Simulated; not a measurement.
What V on a Be site does to BeO

Consider a 32-atom supercell of BeO in the wurtzite structure (space group P6_3mc, No. 186; a = 2.7118 Å, c = 4.4046 Å) at its relaxed geometry.

Now apply this change: a neutral V on a Be site, atoms relaxed at fixed cell, starting from a slightly rattled geometry.

Computed with DFT with PBE, PAW potentials and a 420 eV plane-wave cutoff, scalar-relativistic without spin-orbit coupling. k-mesh 5×5×5 (Γ-centred); smearing 0.01 eV (Fermi–Dirac).

```json
{
  "pressure": "11.1 GPa (base 0.0 GPa)",
  "gap_of_the_supercell": "0.39 eV (base 7.45 eV)",
  "total_moment_of_the_cell": "3.0 μB",
  "largest_displacement_of_a_host_atom_from_its_site_in_the_perfect_cell": "0.44 Å"
}
```

The magnetic state is the one reached from the starting moments; the real material's order can differ, and small cells can't hold many antiferromagnetic ones. The cell is small, so the values are those of an ordered compound at a high defect concentration; dilute-limit values will differ. The defect cell is spin-polarised and ends with 3.0 μB.
